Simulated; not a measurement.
Take In$_{2}$O$_{3}$ (space group P-3m1, No. 164; a hypothetical phase, not in the database extracts checked) as the base.

```xyz
5
Lattice="3.4191 0.0000 0.0000 -1.7096 2.9610 0.0000 0.0000 0.0000 6.0937" Properties=species:S:1:pos:R:3 pbc="T T T"
In     0.0000     1.9740     4.6542
In     1.7096     0.9870     1.4395
O      0.0000     1.9740     2.1121
O      1.7096     0.9870     3.9816
O      0.0000     0.0000     0.0000
```

Level of theory: PBEsol, PAW, 420 eV (spin-orbit coupling left out).

Carriers are added at fixed cell with a uniform background; the Fermi–Dirac width is that of 300 K.

One change was made to it. Results:

```json
[
 {"quantity": "Fermi level relative to the doped band's edge (positive inside the band; to 0.05 eV)", "base": "–", "after": "+2.15 eV"},
 {"quantity": "gap between the host's bands", "base": "0.70 eV", "after": "0.63 eV"},
 {"quantity": "gap character", "base": "indirect, k = (0, 1/4, 1/4) in the run's primitive reciprocal basis → Γ", "after": "indirect, k = (0, 1/4, 1/4) in the run's primitive reciprocal basis → Γ"}
]
```

**Question.** Which of these changes matches the shifts?
A. holes 2.0×10^21 cm⁻³
B. electrons 1.0×10^22 cm⁻³
C. electrons 2.0×10^21 cm⁻³
D. holes 1.0×10^22 cm⁻³
E. electrons 3.0×10^21 cm⁻³

**Answer.** E, electrons 3.0×10^21 cm⁻³. For comparison, the Fermi level from band edge in the other runs: electrons 2.0×10^21 cm⁻³ gives +1.85 eV; holes 1.0×10^22 cm⁻³ gives +0.10 eV; holes 2.0×10^21 cm⁻³ gives 0.00 eV; electrons 1.0×10^22 cm⁻³ gives +3.35 eV.

Charged cell with a jellium background: band edges are those of the host's band count, energies are not comparable with the neutral cell, and many-body gap narrowing is missing. Whether these cells are dynamically stable was not tested. The base started in P3m1 and relaxed to P-3m1 at this level.
